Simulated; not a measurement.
Consider TiAl (space group P4/mmm, No. 123; relaxed with 0.1 eV smearing).

```yaml
crystal:
  lattice:
    - [2.82407, 0.00000, 0.00000]
    - [0.00000, 2.82407, 0.00000]
    - [0.00000, 0.00000, 4.07475]
  atoms:
    - { symbol: Ti, position: [0.00000, 0.00000, 0.00000] }
    - { symbol: Al, position: [0.50000, 0.50000, 0.50000] }
```

Cartesian axes are those of the cell as printed.

Computed with Kohn–Sham DFT with the PBE functional, run with PAW and 420 eV plane waves, spin-orbit coupling left out.

Base values:

* **Shortest interatomic distance**: 2.824 Å

One thing is altered: uniaxial strain ε_zz = −2.50 %, all other strain components held at zero; the atoms relax in the strained cell.

What does the calculation give for the energy relative to the base after the change?

The energy grows by 5.4 meV/atom.

Predict the new stress.

The stress (xx, yy, zz, yz, xz, xy; compression positive) comes out as (2.3, 2.3, 4.3, 0.0, 0.0, 0.0) GPa.

Predict the new shortest interatomic distance.

The shortest interatomic distance falls by 0.007 Å (2.824 Å → 2.817 Å).

Whether these cells are dynamically stable was not tested. All final runs are without spin polarisation.
